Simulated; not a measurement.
Start from KCl in the rock salt structure (space group Fm-3m, No. 225).

```
CELL_PARAMETERS angstrom
      0.00000     3.12135     3.12135
      3.12135     0.00000     3.12135
      3.12135     3.12135     0.00000
ATOMIC_POSITIONS crystal
  K  0.00000 0.00000 0.00000
  Cl 0.50000 0.50000 0.50000
```

Cartesian axes are those of the cell as printed.

Level of theory: PBEsol (PAW; 420 eV plane waves; spin-orbit coupling left out).

Modification: tensile biaxial strain of 2.00 % in the plane normal to [001], as in epitaxy on a mismatched substrate; the out-of-plane cell vector and the atoms relax.

Task: What does the calculation give for the out-of-plane strain and in-plane stress after the change?

Result: The out-of-plane strain comes out as -0.54 %; the mean in-plane stress (compression positive) comes out as -0.8 GPa.

No phonon test of stability was made.
